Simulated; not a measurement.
**Ru: response to strain**

Take Ru in the hcp (Mg type) structure (space group P6_3/mmc, No. 194; a = 2.7219 Å, c = 4.2940 Å; relaxed with 0.1 eV smearing) as the base. Axes: x lies along a and z along c of the hexagonal cell.

Strains are applied to the cell and any free atomic positions relax; under biaxial strain the out-of-plane vector relaxes too.

The values are results of PBE/PAW, no spin-orbit coupling, not measurements.

Candidates:
(a) biaxial strain −2.50 %, plane normal [001], relaxed out of plane
(b) biaxial strain −1.00 %, plane normal [001], relaxed out of plane
(c) biaxial strain +1.50 %, plane normal [001], relaxed out of plane
(d) biaxial strain −2.00 %, plane normal [001], relaxed out of plane
(e) biaxial strain +3.00 %, plane normal [001], relaxed out of plane

Notes on the quantities. in-plane stress: mean in-plane stress (compression positive).

**Question.** Order them by in-plane stress, lowest first.

**Answer.** (e) biaxial strain +3.00 %, plane normal [001], relaxed out of plane (-16.2 GPa), (c) biaxial strain +1.50 %, plane normal [001], relaxed out of plane (-8.9 GPa), (b) biaxial strain −1.00 %, plane normal [001], relaxed out of plane (+6.9 GPa), (d) biaxial strain −2.00 %, plane normal [001], relaxed out of plane (+14.7 GPa), (a) biaxial strain −2.50 %, plane normal [001], relaxed out of plane (+19.0 GPa)

Stability against distortions was not tested. All final runs are without spin polarisation.
